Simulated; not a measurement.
**Co: pressure series**

Base system: Co in the hcp (Mg type) structure (space group P6_3/mmc, No. 194; a = 2.4573 Å, c = 3.9686 Å; ferromagnetic).

Cell and atoms are relaxed at each pressure.

The values are results of Kohn–Sham DFT with the PBEsol functional, run with PAW and 420 eV plane waves, scalar-relativistic without spin-orbit coupling, not measurements.

| pressure (GPa) | volume per atom (Å³/atom) |
|---|---|
| -2 | 10.462 |
| -1 | ? |
| 0 | 10.376 |
| 0.3 | 10.364 |
| 0.7 | 10.347 |
| 1.5 | 10.314 |
| 3 | 10.254 |
| 7.5 | 10.083 |
| 10 | 9.994 |

Question: Fit the third-order Birch–Murnaghan form P(V) = (3B₀/2)[(V₀/V)^(7/3) − (V₀/V)^(5/3)]·[1 + (3/4)(B₀′ − 4)((V₀/V)^(2/3) − 1)] (squares taken in P) to the rows shown and predict the withheld row.

Answer: Least squares on the printed values gives V₀ = 10.376 Å³/atom, B₀ = 247 GPa, B₀′ = 4.0; this predicts 10.419 Å³/atom, and the run gives 10.419 Å³/atom, in agreement.

The magnetic state is the one reached from the starting moments; the real material's order can differ, and small cells can't hold many antiferromagnetic ones. Load acts through the strain it causes; cell and atoms are relaxed under it. Whether these cells are dynamically stable was not tested. Competing high-pressure phases were not computed. The base started in P-3m1 and relaxed to P6_3/mmc at this level.
